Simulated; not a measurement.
The parent structure is BP in the zinc blende structure (space group F-43m, No. 216; a = 4.5202 Å). Axes: x, y, z lie along the cube axes.

Level of theory: PBEsol, no spin-orbit coupling.

Strains are applied to the cell and any free atomic positions relax; under biaxial strain the out-of-plane vector relaxes too.

One change was made to it. Results:

```tsv
quantity	base	after
shortest interatomic distance	3.699 bohr	3.652 bohr
pressure (mean of the normal stresses, compression positive)	-0.01 GPa	7.08 GPa
```

Which change produced these results?
A) biaxial strain −0.50 %, plane normal [001], relaxed out of plane
B) biaxial strain +1.00 %, plane normal [001], relaxed out of plane
C) biaxial strain −2.50 %, plane normal [001], relaxed out of plane
D) biaxial strain +2.00 %, plane normal [001], relaxed out of plane
E) biaxial strain +1.50 %, plane normal [001], relaxed out of plane

C, biaxial strain −2.50 %, plane normal [001], relaxed out of plane. For comparison, the pressure in the other runs: biaxial strain −0.50 %, plane normal [001], relaxed out of plane gives 1.32 GPa; biaxial strain +1.50 %, plane normal [001], relaxed out of plane gives -3.70 GPa; biaxial strain +2.00 %, plane normal [001], relaxed out of plane gives -4.85 GPa; biaxial strain +1.00 %, plane normal [001], relaxed out of plane gives -2.51 GPa.

No phonon test of stability was made.
